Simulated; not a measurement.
An input (plane-wave PAW DFT at the r2SCAN+rVV10 level (500 eV), spin-orbit coupling left out):

Input:
```yaml
crystal:
  lattice:
    - [0, 5.0190298336, 5.0190298336]
    - [5.0190298336, 0, 5.0190298336]
    - [5.0190298336, 5.0190298336, 0]
  atoms:
    - { symbol: La, position: [0, 0, 0] }
    - { symbol: Cs, position: [0.75, 0.75, 0.75] }
    - { symbol: Cs, position: [0.25, 0.25, 0.25] }
basis: { ecutwfc: 500, ecutrho_ratio: 4, xc_grid: 4, fft_grid_basis: typed }
kpoints: { mp_grid: { grid: [8, 8, 8] } }
hamiltonian:
  xc: r2scan
  dispersion: rvv10
  pseudopotentials: { kind: paw }
scf: { occupations: { method: fermi_dirac, width: 0.05 }, convergence: { dr2_threshold: 0.0000000003 } }
output: { forces: true, stress: true }
checkpoint: { write: state.ck, write_every: 1000 }
```

Task: Which set-up lines will the program print for symmetry, k-points, plane waves at Γ and bands?

Result: Space group Fm-3m (ITA 225) with 48 operations, k-points 29 of 512, 6375 plane waves at Γ, 19 bands.

A substituted structure can be a hypothetical phase: it was relaxed in the symmetry of its start and not tested for stability.
